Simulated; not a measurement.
# A computed series for LiCl: response to strain

Base system: LiCl in the rock salt structure (space group Fm-3m, No. 225).

```yaml
crystal:
  lattice:
    - [0.00000, 2.55614, 2.55614]
    - [2.55614, 0.00000, 2.55614]
    - [2.55614, 2.55614, 0.00000]
  atoms:
    - { symbol: Cl, position: [0.00000, 0.00000, 0.00000] }
    - { symbol: Li, position: [0.50000, 0.50000, 0.50000] }
```

Cartesian axes are those of the cell as printed.

Strains are applied to the cell and any free atomic positions relax; under biaxial strain the out-of-plane vector relaxes too; under stress the whole cell relaxes.

Computed with r2SCAN, without spin-orbit coupling.

Notes on the quantities. pressure: mean of the normal stresses, compression positive.

| change | band gap | shortest interatomic distance | pressure | electron mass |
|---|---|---|---|---|
| base | 7.29 eV | 2.556 Å | 0.00 GPa | 0.47 mₑ (at Γ) |
| biaxial strain +3.88 %, plane normal [110], relaxed out of plane | 6.75 eV | 2.585 Å | -1.74 GPa | 0.51 mₑ out of plane, 0.45 mₑ in plane (at Γ) |
| isotropic strain +5.86 % | 6.34 eV | 2.706 Å | -4.09 GPa | 0.46 mₑ (at Γ) |
| uniaxial strain ε_xx = −4.98 % | 7.53 eV | 2.429 Å | 2.21 GPa | – |
| uniaxial strain ε_xx = −0.80 % | 7.33 eV | 2.536 Å | 0.29 GPa | 0.47 mₑ (at Γ) |
| uniaxial strain ε_xx = +3.76 % | 7.01 eV | 2.556 Å | -1.10 GPa | – |
| uniaxial strain ε_xx = +4.90 % | 6.93 eV | 2.556 Å | -1.36 GPa | 0.45 mₑ along x, 0.48 mₑ across (at Γ) |
| uniaxial strain ε_zz = −2.49 % | 7.43 eV | 2.492 Å | 0.98 GPa | 0.47 mₑ (at Γ) |
| uniaxial stress, 8 GPa compression along z | 7.33 eV | 2.314 Å | – | 0.52 mₑ along z, 0.44 mₑ across (at Γ) |
| uniaxial stress, 2 GPa tension along x | 7.02 eV | 2.523 Å | – | 0.44 mₑ along x, 0.48 mₑ across (at Γ) |

A biaxial case was relaxed in a doubled cell and then solved in the primitive one. Masses are band curvatures over ±0.01 Å⁻¹ around the edge. Beyond what the load breaks, stability against distortions was not tested.
